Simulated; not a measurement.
Parameter sweep on SiRu (P2_13, 8 atoms in the cell)

```
SiRu
1.0
    4.74862     0.00000     0.00000
    0.00000     4.74862     0.00000
    0.00000     0.00000     4.74862
Si Ru
4 4
Cartesian
  0.77127   1.60304   3.14558
  1.60304   3.14558   0.77127
  3.14558   0.77127   1.60304
  3.97735   3.97735   3.97735
  4.13410   2.98883   1.75979
  2.98883   1.75979   4.13410
  1.75979   4.13410   2.98883
  0.61452   0.61452   0.61452
```

Base run A: PBE, self-consistent single point.

Its settings: basis.ecutwfc = 420 eV; kpoints.mp_grid.grid = 7 7 7; hamiltonian.xc = pbe; hamiltonian.pseudopotentials = {kind: paw} (the program's default PAW files); scf.occupations.method = fermi_dirac; scf.occupations.width = 0.05 eV.

The starting cell comes from a database of computed structures (which also holds hypothetical and non-ambient phases and stackings), without a prior relaxation at this level. Its lattice was rescaled by a random factor within 2.5 % of one. Spin polarisation is off. The program's pressure includes its estimate of the finite-basis (Pulay) stress.

Run A gave: pressure (GPa) -1.97; largest force (eV/Å) 0.067.

Runs:
- B: magnetization.noncollinear: default → true; magnetization.spin_orbit: default → true [PBE with spin-orbit coupling]
- C: hamiltonian.pseudopotentials: {kind: paw} (the program's default PAW files) → {kind: paw_fr}; magnetization.noncollinear: default → true; magnetization.spin_orbit: default → false
- D: hamiltonian.xc: pbe → lda; magnetization.noncollinear: default → true; magnetization.spin_orbit: default → true [LDA (PW92) with spin-orbit coupling]

Problem. What does run D change against A?

Solution. The pressure goes from -1.97 to -12.59 GPa and the largest force goes from 0.067 to 0.249 eV/Å.

```
run  pressure (GPa)  largest force (eV/Å)
---  --------------  --------------------
A             -1.97                 0.067
B             -1.94                 0.064
C             -1.97                 0.067
D            -12.59                 0.249
```

Keys are those of the program.
